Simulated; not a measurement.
ZnSe in the zinc blende type, held in plane at the (110) lattices named and relaxed along the normal at PBE; compressive side. Left out are strains over 5 %, unequal in-plane strains and gaps under 0.1 eV.

Level of theory: PBE (plane waves to 420 eV, PAW). Scalar-relativistic, without spin–orbit coupling; PBE gaps are too small against experiment.

```
in-plane lattice of  in-plane strain (%)  PBE gap (eV)
-------------------  -------------------  ------------
Si                                -4.560          1.09
AlP                               -3.910          1.12
GaAs -2 %                         -1.750          1.16
BeTe                              -1.200          1.16
MgS                              -0.6000          1.16
AlAs                            -0.06000          1.15
```

Q: Does y = a + b x describe these rows, with x the second column and y the third?

A: The values span 0.07 only, too little against their rounding to fit.
